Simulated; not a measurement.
# Step by step: formation energy of LiB6(CN)6 (Fm-3) from the elements

We look at the formation energy of LiB6(CN)6 (Fm-3) from the elements. Reaction: 6 B (R-3m) + Li (bcc) + 6 C (graphite) + 3 N2 (gas) → LiB6(CN)6 (Fm-3). Negative: the products are lower in energy. The value is per atom of the solid.

LiB6(CN)6 (Fm-3), 38 atoms in the cell, which holds two Li and one B12(CN)12 cluster (a B12 icosahedron), so the salt is Li2B12(CN)12 and LiB6(CN)6 is only its reduced formula; this is a structure built by hand that this text hasn't matched to a measured one. Conventional cell: a = b = c = 13.4274 Å, α = β = γ = 90.00°.

Setting: static, neutral cells (PAW) whose structures rest at the PBE+D3(BJ) level. The program runs with its default PAW set. Other levels take these structures. The lattices are those relaxed with PBE+D3(BJ), so at other levels the solids can be strained, which adds to the spread. Larger cells are relaxed from a start prepared with the learned potential CHGNet, on a coarser mesh till forces fall under 0.03 eV/Å, which some starts already meet. The PBE runs carried a D3(BJ) dispersion term, which is taken off in the PBE column; the LDA runs had none.

Total energies of the cells in eV, at zero smearing width. They compare only within one column; the weights balance every element.

| cell | atoms | weight | PBE | LDA |
|---|---|---|---|---|
| LiB6(CN)6 (Fm-3) | 38 | +1 | -9893.85796 | -9591.61489 |
| B (R-3m) | 12 | −1 | -1870.94383 | -1797.26837 |
| Li (bcc) | 1 | −2 | -204.67771 | -201.63899 |
| C (graphite) | 4 | −3 | -1003.71719 | -971.91362 |
| N2 (gas) | 2 | −6 | -768.02626 | -747.14618 |

PBE: (-9893.85796) − (-1870.94383) − 2 × (-204.67771) − 3 × (-1003.71719) − 6 × (-768.02626) = 5.750 eV; dividing by 38 atoms gives 0.15 eV/atom.

LDA: (-9591.61489) − (-1797.26837) − 2 × (-201.63899) − 3 × (-971.91362) − 6 × (-747.14618) = 7.549 eV; dividing by 38 atoms gives 0.20 eV/atom.

What follows from the PBE value: A formula unit of LiB6(CN)6 has 19 atoms, so it forms with 0.1513 × 19 = 2.875 eV, or 277.4 kJ/mol at 96.485 kJ/mol per eV.
